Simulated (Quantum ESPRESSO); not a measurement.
**Quantum ESPRESSO run on Zr₂Sb₃Pd (P-4m2, 6 atoms in the cell): self-consistent single point**

Method of the run: PBEsol, GBRV 1.5 ultrasoft (PBESOL) pseudopotentials (plane waves; Quantum ESPRESSO).

Input:

```fortran
&control
  calculation = 'scf',
  prefix = 'run',
  outdir = './work',
  pseudo_dir = './',
  tprnfor = .true.,
  tstress = .true.,
/
&system
  ibrav = 0,
  nat = 6,
  ntyp = 3,
  ecutwfc = 40,
  ecutrho = 320,
  occupations = 'smearing',
  smearing = 'gaussian',
  degauss = 0.0099958,
/
&electrons
  conv_thr = 1e-10,
/
ATOMIC_SPECIES
Zr    91.2240  zr_pbesol_v1.uspp.F.UPF
Sb   121.7600  sb_pbesol_v1.4.uspp.F.UPF
Pd   106.4200  pd_pbesol_v1.4.uspp.F.UPF
CELL_PARAMETERS angstrom
   3.96126000     0.00000000     0.00000000
   0.00000000     3.96126000     0.00000000
   0.00000000     0.00000000     8.73892000
ATOMIC_POSITIONS crystal
Zr    0.50000000    0.00000000    0.73919000
Zr    0.00000000    0.50000000    0.26081000
Sb    0.50000000    0.00000000    0.38377000
Sb    0.00000000    0.50000000    0.61623000
Sb    0.00000000    0.00000000    0.00000000
Pd    0.50000000    0.50000000    0.00000000
K_POINTS automatic
7 7 3  0 0 0
```

Log, with long lists cut:

```
     Message from routine setup:
     using ibrav=0 with symmetry is DISCOURAGED, use correct ibrav instead
     G-vector sticks info
     --------------------
     sticks:   dense  smooth     PW     G-vecs:    dense   smooth      PW
     Sum        1433     717    213                89495    31615    5041

     bravais-lattice index     =            0
     lattice parameter (alat)  =       7.4857  a.u.
     unit-cell volume          =     925.3820 (a.u.)^3
     number of atoms/cell      =            6
     number of atomic types    =            3
     number of electrons       =        85.00
     number of Kohn-Sham states=           52
     kinetic-energy cutoff     =      40.0000  Ry
     charge density cutoff     =     320.0000  Ry
     scf convergence threshold =      1.0E-10
     mixing beta               =       0.7000
     number of iterations used =            8  plain     mixing
     Exchange-correlation= SLA  PW   PSX  PSC
                           (   1   4  10   8   0   0   0)

     crystal axes: (cart. coord. in units of alat)
               a(1) = (   1.000000   0.000000   0.000000 )
               a(2) = (   0.000000   1.000000   0.000000 )
               a(3) = (   0.000000   0.000000   2.206096 )

     reciprocal axes: (cart. coord. in units 2 pi/alat)
               b(1) = (  1.000000  0.000000  0.000000 )
               b(2) = (  0.000000  1.000000  0.000000 )
               b(3) = (  0.000000  0.000000  0.453289 )

     ./zr_pbesol_v1.uspp.F.UPF
     Pseudo is Ultrasoft + core correction, Zval = 12.0
     Using radial grid of  887 points,  6 beta functions with:
     Q(r) pseudized with  6 coefficients,  rinner =    1.200   1.200   1.200
                                                       1.200   1.200

     ./sb_pbesol_v1.4.uspp.F.UPF
     Pseudo is Ultrasoft + core correction, Zval = 15.0
     Using radial grid of  891 points,  6 beta functions with:
     Q(r) pseudized with  8 coefficients,  rinner =    1.350   1.350   1.350
                                                       1.350   1.350

     ./pd_pbesol_v1.4.uspp.F.UPF
     Pseudo is Ultrasoft + core correction, Zval = 16.0
     Using radial grid of  887 points,  6 beta functions with:
     Q(r) pseudized with  8 coefficients,  rinner =    1.130   1.130   1.130
                                                       1.130   1.130

     atomic species   valence    mass     pseudopotential
     Zr               12.00    91.22400     Zr( 1.00)
     Sb               15.00   121.76000     Sb( 1.00)
     Pd               16.00   106.42000     Pd( 1.00)

      8 Sym. Ops. (no inversion) found

   Cartesian axes

     site n.     atom                  positions (alat units)
         1        Zr     tau(   1) = (   0.5000000   0.0000000   1.6307241  )
         2        Zr     tau(   2) = (   0.0000000   0.5000000   0.5753719  )
         3        Sb     tau(   3) = (   0.5000000   0.0000000   0.8466335  )
         4        Sb     tau(   4) = (   0.0000000   0.5000000   1.3594626  )
         5        Sb     tau(   5) = (   0.0000000   0.0000000   0.0000000  )
         6        Pd     tau(   6) = (   0.5000000   0.5000000   0.0000000  )

     number of k points=    20  Gaussian smearing, width (Ry)=  0.0100
                       cart. coord. in units 2pi/alat
        k(    1) = (   0.0000000   0.0000000   0.0000000), wk =   0.0136054
        k(    2) = (   0.0000000   0.0000000   0.1510965), wk =   0.0272109
        k(    3) = (   0.0000000   0.1428571   0.0000000), wk =   0.0544218
   [... 17 lines left out ...]

     Dense  grid:    89495 G-vectors     FFT dimensions: (  45,  45,  96)

     Smooth grid:    31615 G-vectors     FFT dimensions: (  32,  32,  72)

     Initial potential from superposition of free atoms

     starting charge      81.4960, renormalised to      85.0000

     negative rho (up, down):  2.043E-01 0.000E+00

     Self-consistent Calculation

     iteration #  1     ecut=    40.00 Ry     beta= 0.70
     Davidson diagonalization with overlap
     ethr =  1.00E-02,  avg # of iterations =  2.9

     negative rho (up, down):  1.864E-01 0.000E+00

     total energy              =    -924.05306940 Ry
     estimated scf accuracy    <      34.35095501 Ry

     iteration #  2     ecut=    40.00 Ry     beta= 0.70
     Davidson diagonalization with overlap
     ethr =  1.00E-02,  avg # of iterations =  7.5

     negative rho (up, down):  1.560E-01 0.000E+00

     total energy              =    -915.48818409 Ry
     estimated scf accuracy    <     349.86727480 Ry

     iteration #  3     ecut=    40.00 Ry     beta= 0.70
     Davidson diagonalization with overlap
     ethr =  1.00E-02,  avg # of iterations =  5.3

     negative rho (up, down):  1.708E-01 0.000E+00

     total energy              =    -950.40204601 Ry
     estimated scf accuracy    <      15.54382630 Ry

   [... 11 blocks of this kind left out ...]

     iteration # 15     ecut=    40.00 Ry     beta= 0.70
     Davidson diagonalization with overlap
     ethr =  1.08E-11,  avg # of iterations =  2.0

     negative rho (up, down):  1.998E-01 0.000E+00

     total energy              =    -950.98663212 Ry
     estimated scf accuracy    <          2.2E-10 Ry

     iteration # 16     ecut=    40.00 Ry     beta= 0.70
     Davidson diagonalization with overlap
     ethr =  2.64E-13,  avg # of iterations =  3.4

     negative rho (up, down):  1.998E-01 0.000E+00

     End of self-consistent calculation

          k = 0.0000 0.0000 0.0000 (  3969 PWs)   bands (ev):

   -36.7507 -36.7507 -36.6900 -35.6029 -35.6006 -15.1225 -15.1158 -15.0712
   -15.0712 -15.0466 -14.8457 -14.8261 -14.8218 -14.8218 -14.8065 -14.7962
   -14.7959 -14.7948 -14.7948 -14.7835 -13.7231 -13.6697 -13.6187 -13.6187
   -13.5719 -13.5719   2.2760   3.4463   4.7617   9.4878   9.8214  10.3909
    10.4942  10.4942  10.5153  11.2177  11.7875  11.7875  12.5960  12.5960
    12.6081  12.6111  14.2782  14.2782  14.5688  15.0615  15.0921  15.1822
    16.1843  16.3883  16.3883  17.8643

          k = 0.0000 0.0000 0.1511 (  3973 PWs)   bands (ev):

   -36.7507 -36.7507 -36.6900 -35.6028 -35.6008 -15.1223 -15.1158 -15.0712
   -15.0712 -15.0467 -14.8460 -14.8262 -14.8215 -14.8215 -14.8065 -14.7962
   -14.7959 -14.7953 -14.7953 -14.7835 -13.7133 -13.6792 -13.6180 -13.6180
   -13.5725 -13.5725   2.4694   3.0375   5.0630   9.0962   9.8737  10.4339
    10.4953  10.4953  10.5154  11.6970  11.8711  11.8711  12.4121  12.4121
    12.5549  12.8621  13.9303  14.4687  14.4687  14.8939  15.0210  15.1337
    16.4058  16.4058  16.7539  17.6648

   [... 18 blocks of this kind left out ...]

     the Fermi energy is    13.4277 ev

!    total energy              =    -950.98663212 Ry
     estimated scf accuracy    <          2.0E-11 Ry
     smearing contrib. (-TS)   =      -0.00154602 Ry
     internal energy E=F+TS    =    -950.98508610 Ry

     The total energy is F=E-TS. E is the sum of the following terms:
     one-electron contribution =    -328.45671750 Ry
     hartree contribution      =     214.70739571 Ry
     xc contribution           =    -197.41829368 Ry
     ewald contribution        =    -639.81747062 Ry

     convergence has been achieved in  16 iterations

     negative rho (up, down):  1.998E-01 0.000E+00

     Forces acting on atoms (cartesian axes, Ry/au):

     atom    1 type  1   force =     0.00000000    0.00000000   -0.00004216
     atom    2 type  1   force =     0.00000000    0.00000000    0.00004216
     atom    3 type  2   force =     0.00000000    0.00000000   -0.00478313
     atom    4 type  2   force =     0.00000000    0.00000000    0.00478313
     atom    5 type  2   force =     0.00000000    0.00000000    0.00000000
     atom    6 type  3   force =     0.00000000    0.00000000    0.00000000

     Total force =     0.006765     Total SCF correction =     0.000013

     negative rho (up, down):  1.998E-01 0.000E+00
          total   stress  (Ry/bohr**3)                   (kbar)     P=      -47.56
  -0.00032333   0.00000000   0.00000000          -47.56        0.00        0.00
   0.00000000  -0.00032333   0.00000000            0.00      -47.56        0.00
   0.00000000   0.00000000  -0.00032330            0.00        0.00      -47.56

   JOB DONE.
```

The run converged in 16 iterations.

The starting cell comes from a database of computed structures (which also holds hypothetical and non-ambient phases and stackings), without a prior relaxation at this level. Spin polarisation is off. With a pressure of about -5 GPa the cell is away from its equilibrium volume at this level.

Cost on one core of a shared machine: roughly 2 min.
